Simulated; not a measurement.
**Point defects in NbP**

Start from a 16-atom supercell of NbP (space group I4_1md, No. 109; a = 3.347 Å, c = 11.427 Å) at its relaxed geometry.

One neutral defect a cell, atoms relaxed at fixed cell.

All numbers come from an electronic-structure code, PBE, PAW, cutoff 420 eV, no spin-orbit coupling.

```tsv
variant	pressure	largest displacement of a host atom from its site in the perfect cell
perfect supercell	0.0 GPa	–
Li interstitial (started 1.90 Å from the nearest host atom)	5.2 GPa	0.16 Å
P on a Nb site (antisite)	1.9 GPa	0.09 Å
H interstitial (started 1.98 Å from the nearest host atom)	1.4 GPa	0.04 Å
Nb vacancy	-1.2 GPa	0.08 Å
```

In so small a cell the defect repeats every few ångströms: this is an ordered compound, not a dilute defect. The defect cells have no symmetry (P1) from the start, so none held the atoms in place, though a lower minimum may exist. The P put on the Nb site isn't counted as a host atom; it moves much farther than they do. The final runs are not spin-polarised.
